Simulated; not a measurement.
**TmRh2 (Fd-3m, No. 227)**

Method: r²SCAN (plane waves, PAW).

Run with plane-wave cutoff 560 eV, 14×14×14 k mesh, Fermi–Dirac smearing 0.05 eV, spin-polarised with parallel moments, scalar-relativistic PAW data made under PBE.

Cell (relaxed at this level):

```yaml
crystal:
  lattice:
    - [0.00000, 3.73429, 3.73429]
    - [3.73429, 0.00000, 3.73429]
    - [3.73429, 3.73429, 0.00000]
  atoms:
    - { symbol: Rh, position: [0.62500, 0.62500, 0.62500] }
    - { symbol: Rh, position: [0.12500, 0.62500, 0.62500] }
    - { symbol: Rh, position: [0.62500, 0.62500, 0.12500] }
    - { symbol: Rh, position: [0.62500, 0.12500, 0.62500] }
    - { symbol: Tm, position: [0.00000, 0.00000, 0.00000] }
    - { symbol: Tm, position: [0.25000, 0.25000, 0.25000] }
```

For TmRh2 (Fd-3m, No. 227), the bulk modulus comes out as 159 GPa.

Note: the magnetic order was assumed, not searched for or taken from measurement; the bulk modulus is −V dP/dV from two relaxed cells at ±2 % in volume; the 4f shell is treated without U or exact exchange, so its levels and filling can be wrong.

The run started spin-polarised and ended ferromagnetic, with 3.36 μB per six-atom cell.

Spin–orbit coupling is not included.

The computed numbers hold no vibrational or temperature effects.

The program is a quantum-chemistry and plane-wave code.
